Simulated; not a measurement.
**A computed series for MoS2: pressure series**

Consider MoS2 in a hypothetical three-layer stacking (space group P-6m2, No. 187; a = 3.172 Å, c = 19.240 Å), not the common 2H form. Two of its layers face each other with sulfur directly over sulfur.

Cell and atoms are relaxed at each pressure.

Method: r2SCAN+rVV10, no spin-orbit coupling.

Notes on the quantities. electron mass: principal values.

```tsv
variant	lattice parameter a	electron mass	band gap
base	317.2 pm	0.61, 0.64, 0.85 mₑ	1.12 eV
P = −1 GPa	318.2 pm	–	1.19 eV
P = 0.3 GPa	317.0 pm	0.60, 0.62, 0.84 mₑ	1.09 eV
P = 0.7 GPa	316.6 pm	0.60, 0.60, 0.82 mₑ	1.05 eV
P = 1.5 GPa	315.9 pm	0.57, 0.58, 0.80 mₑ	0.99 eV
P = 3 GPa	314.7 pm	0.53, 0.56, 0.76 mₑ	0.90 eV
P = 5 GPa	313.2 pm	0.49, 0.54, 0.72 mₑ	0.80 eV
P = 7.5 GPa	311.4 pm	0.45, 0.52, 0.68 mₑ	0.69 eV
P = 10 GPa	309.7 pm	0.42, 0.50, 0.65 mₑ	0.60 eV
```

Masses are band curvatures over ±0.01 Å⁻¹ around the edge. Relaxations can't break the symmetry they start with, and stability was not tested.
